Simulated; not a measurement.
Band offset of MgTe/AgI (110) on AgI by the potential line-up, from a (110) superlattice of 6 layers of MgTe and 8 of AgI (both in the zinc blende type), in-plane lattice that of AgI; the cell holds Mg6Te6Ag8I8 (MgTe and AgI held in this type, which need not be the stable form). Offsets are the edge of AgI less that of MgTe.

Levels used, each named beside its values: PBE (plane waves to 420 eV, PAW); HSE06 (plane waves to 420 eV, PAW). Geometries and values that name no level are of the first. Spin–orbit coupling is left out; with elements this heavy it can move edges by tenths of an eV. Its k-point mesh 5×4×1, Fermi–Dirac width 0.01 eV. HSE06 ran on meshes of its own (4×3×5, 4×3×4); its edges and gaps are taken over the mesh and over extra points off it, mostly where PBE has its edges.

```
quantity (eV)                                          MgTe     AgI
---------------------------------------------------  ------  ------
valence edge over the bulk's mean potential (HSE06)  -0.940  -1.007
conduction edge over the same (HSE06)                 2.002   1.499
```

In the superlattice the mean electrostatic potential energy in AgI lies -0.017 eV against that in MgTe (PBE).

Task: Work out the offsets and the type of alignment.

Result: Valence: -1.007 − (-0.940) + (-0.017) = -0.084 eV. Conduction: 1.499 − (2.002) + (-0.017) = -0.520 eV. The junction is type II (staggered).
